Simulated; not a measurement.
(AlP)7/(AlAs)7 zinc blende (110) superlattice on GaAs (the substrate's cell is 0.1 % off cubic on its mesh, so the two in-plane strains differ), space group Pmm2.

```xyz
28
Lattice="4.0642 0.0000 0.0000 0.0000 5.7418 0.0000 0.0000 0.0000 27.4870" Properties=species:S:1:pos:R:3 pbc="T T T"
Al     0.0000     0.0555    -0.0012
P      2.0321     1.4262    -0.0176
Al     2.0321     2.9174     1.8771
P      0.0000     4.3059     1.8867
Al     0.0000     0.0441     3.7878
P      2.0321     1.4381     3.7832
Al     2.0321     2.9126     5.6909
P      0.0000     4.3086     5.6909
Al     0.0000     0.0441     7.5939
P      2.0321     1.4381     7.5985
Al     2.0321     2.9174     9.5046
P      0.0000     4.3059     9.4950
Al     0.0000     0.0555    11.3829
P      2.0321     1.4262    11.3993
Al     2.0321     2.8392    13.3423
As     0.0000     4.2907    13.3638
Al     0.0000    -0.0239    15.3938
As     2.0321     1.4139    15.3816
Al     2.0321     2.8495    17.4089
As     0.0000     4.2812    17.4148
Al     0.0000    -0.0200    19.4343
As     2.0321     1.4114    19.4343
Al     2.0321     2.8495    21.4598
As     0.0000     4.2812    21.4539
Al     0.0000    -0.0239    23.4749
As     2.0321     1.4139    23.4871
Al     2.0321     2.8392    25.5264
As     0.0000     4.2907    25.5049
```

Method: PBE (plane waves to 420 eV, PAW). No spin–orbit coupling; PBE gaps are too small against experiment. Its k-point mesh 6×4×1, Fermi–Dirac width 0.01 eV.

Problem. List the levels next to the gap at Γ of this cell's own (folded) zone, from the top of the valence band (the table ends after a fixed count of bands, which can cut a degenerate set).

Solution. 
| band | E − E_v (eV) |
|---|---|
| v4 | -0.120 |
| v3 | -0.100 |
| v2 | -0.014 |
| v1 | 0.000 |
| c1 | 1.343 |
| c2 | 1.647 |
| c3 | 1.767 |
| c4 | 1.909 |
